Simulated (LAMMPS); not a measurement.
Consider a symmetric tilt boundary about [1-10] in Cu (fcc), boundary plane (221) of one grain on (-2-21) of the other (0 K).

Level of theory: classical force field (static), pair style eam/alloy, file CuNi.eam.alloy; code LAMMPS.

- boundary energy (lowest found): 0.833 J/m²
- excess volume: 0.23 Å
- Σ: 9
- rotation about the axis: 141.1 °
- disorientation (full cubic symmetry): 38.94 °
- largest excess energy of an atom: 0.18 eV
- lattice constant at 0 K: 3.615 Å
- cost: roughly 100 core-seconds

Potential: file CuNi.eam.alloy of the LAMMPS distribution; its header cites Onat and Durukanoglu, J Phys Cond Matt, 26, 035404 (2014).
